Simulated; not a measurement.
Reference: monolayer As, PBE, rigid bands (plane waves, PAW, scalar-relativistic); axes and stresses refer to this cell.

```xyz
2
Lattice="3.6051 0.0000 0.0000 -1.8025 3.1221 0.0000 0.0000 0.0000 17.2731" Properties=species:S:1:pos:R:3 pbc="T T T"
As     1.8025     1.0407     9.3321
As     0.0000     2.0814     7.9411
```

The hole conductivity mass is 0.29 mₑ and the electron conductivity mass comes out as 0.23 mₑ. The band gap comes out as 1.62 eV.

Problem. Change: biaxial strain +1 % with spin-orbit coupling. What happens to hole conductivity mass, electron conductivity mass, band gap?

Solution. hole conductivity mass decreases to 0.194 mₑ; electron conductivity mass moves little, to 0.24 mₑ; band gap moves little, to 1.59 eV.

Problem. Change: biaxial strain +2 % with spin-orbit coupling. What happens to hole conductivity mass, electron conductivity mass, band gap?

Solution. hole conductivity mass falls to 0.28 mₑ; electron conductivity mass drops to 0.22 mₑ; band gap moves little, to 1.66 eV.

Masses are for dilute carriers at 300 K, harmonic means over directions unless an axis is named. Spin-orbit coupling is left out unless a row names it; without it hole values are far off for these elements. The structure type is held under load, also where the real crystal would transform.
